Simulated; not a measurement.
Consider a 60-atom cell of (Al,Ga)2O3 started in the corundum structure, site fractions Al 0.625, Ga 0.375, short-range order +0.64 in the first shell of the mixed sites (0 is random, a negative value favours unlike neighbours), space group P1 at the end. Its start:

```yaml
crystal:
  lattice:
    - [7.35426, 4.24602, -0.00002]
    - [-2.45138, 4.24596, 0.00000]
    - [-0.00004, -0.00001, 13.30867]
  atoms:
    - { symbol: Ga, position: [0.00026, 0.00023, 0.86166] }
    - { symbol: Ga, position: [0.49974, 0.49977, 0.86194] }
    - { symbol: Ga, position: [0.33326, 0.00020, 0.19270] }
    - { symbol: Al, position: [0.16673, 0.50073, 0.51211] }
    - { symbol: Al, position: [0.83340, 0.49980, 0.18871] }
    - { symbol: Al, position: [0.66657, 0.99936, 0.51193] }
    - { symbol: Al, position: [0.99883, 0.99927, 0.35136] }
    - { symbol: Al, position: [0.50117, 0.50068, 0.35172] }
    - { symbol: Ga, position: [0.33332, 0.00003, 0.68667] }
    - { symbol: Al, position: [0.16603, 0.49958, 0.02214] }
    - { symbol: Ga, position: [0.83335, 0.49995, 0.68688] }
    - { symbol: Al, position: [0.66746, 0.00037, 0.02237] }
    - { symbol: Al, position: [0.99826, 0.99959, 0.14842] }
    - { symbol: Al, position: [0.50169, 0.50046, 0.14784] }
    - { symbol: Al, position: [0.33327, 0.00026, 0.47698] }
    - { symbol: Ga, position: [0.16683, 0.49997, 0.81336] }
    - { symbol: Al, position: [0.83335, 0.49974, 0.47755] }
    - { symbol: Ga, position: [0.66648, 0.00006, 0.81333] }
    - { symbol: Ga, position: [0.99990, 0.99994, 0.63905] }
    - { symbol: Ga, position: [0.50010, 0.50006, 0.63893] }
    - { symbol: Al, position: [0.33338, 0.99956, 0.98922] }
    - { symbol: Al, position: [0.16415, 0.49844, 0.31317] }
    - { symbol: Al, position: [0.83329, 0.50046, 0.98836] }
    - { symbol: Al, position: [0.66916, 0.00158, 0.31212] }
    - { symbol: O, position: [0.01359, 0.65194, 0.41365] }
    - { symbol: O, position: [0.51399, 0.15218, 0.41241] }
    - { symbol: O, position: [0.34898, 0.65085, 0.74960] }
    - { symbol: O, position: [0.17685, 0.15290, 0.08503] }
    - { symbol: O, position: [0.84883, 0.15062, 0.74975] }
    - { symbol: O, position: [0.68158, 0.65357, 0.08693] }
    - { symbol: O, position: [0.81921, 0.15239, 0.41309] }
    - { symbol: O, position: [0.31906, 0.65421, 0.41291] }
    - { symbol: O, position: [0.15086, 0.15132, 0.74959] }
    - { symbol: O, position: [0.98580, 0.65221, 0.08709] }
    - { symbol: O, position: [0.65099, 0.65122, 0.74975] }
    - { symbol: O, position: [0.48844, 0.15681, 0.08486] }
    - { symbol: O, position: [0.98868, 0.35615, 0.57538] }
    - { symbol: O, position: [0.48845, 0.85657, 0.57523] }
    - { symbol: O, position: [0.31539, 0.33690, 0.92376] }
    - { symbol: O, position: [0.14533, 0.84242, 0.25116] }
    - { symbol: O, position: [0.81625, 0.83913, 0.92456] }
    - { symbol: O, position: [0.65242, 0.34597, 0.24980] }
    - { symbol: O, position: [0.82751, 0.80456, 0.57560] }
    - { symbol: O, position: [0.32755, 0.30484, 0.57499] }
    - { symbol: O, position: [0.17285, 0.80437, 0.92433] }
    - { symbol: O, position: [0.99973, 0.30311, 0.25009] }
    - { symbol: O, position: [0.67337, 0.30505, 0.92391] }
    - { symbol: O, position: [0.50715, 0.79926, 0.25089] }
    - { symbol: O, position: [0.18389, 0.83953, 0.57532] }
    - { symbol: O, position: [0.68391, 0.33842, 0.57528] }
    - { symbol: O, position: [0.51163, 0.85683, 0.92432] }
    - { symbol: O, position: [0.34786, 0.36170, 0.25080] }
    - { symbol: O, position: [0.01061, 0.35776, 0.92390] }
    - { symbol: O, position: [0.84739, 0.84755, 0.25024] }
    - { symbol: O, position: [0.16662, 0.19464, 0.41228] }
    - { symbol: O, position: [0.66750, 0.69451, 0.41373] }
    - { symbol: O, position: [0.50011, 0.19807, 0.74956] }
    - { symbol: O, position: [0.33469, 0.68944, 0.08490] }
    - { symbol: O, position: [0.00023, 0.69796, 0.74976] }
    - { symbol: O, position: [0.83273, 0.19495, 0.08704] }
```

The mixing enthalpy is taken against the end members in the corundum type (which need not be the stable form of Ga2O3), relaxed in the same cell and mesh.

The numbers are results of PBE (plane waves to 420 eV, PAW), not measurements. No spin–orbit coupling; PBE gaps are too small against experiment. Its k-point mesh 3×4×2, Fermi–Dirac width 0.01 eV.

```tsv
end member	weight	volume per atom (Å³)	PBE gap (eV)
Al2O3	0.625	8.76	5.85
Ga2O3	0.375	10.06	2.42
```

Task: Predict the alloy's volume, bond lengths, mixing enthalpy and gap.

Result: The volume per atom comes out as 9.25 Å³, the Al–O bonds comes out as 1.945 Å on average, from 1.867 to 2.027 (90) and the Ga–O bonds is 2.011 Å on average, from 1.910 to 2.108 (54). The mixing enthalpy per site of the mixed sublattice is 29 meV. The departure of the mean lattice parameter from Vegard's line comes out as under 0.15 %, inside the noise of the relaxations and the PBE gap over the mesh and listed points off it is 3.98 eV.
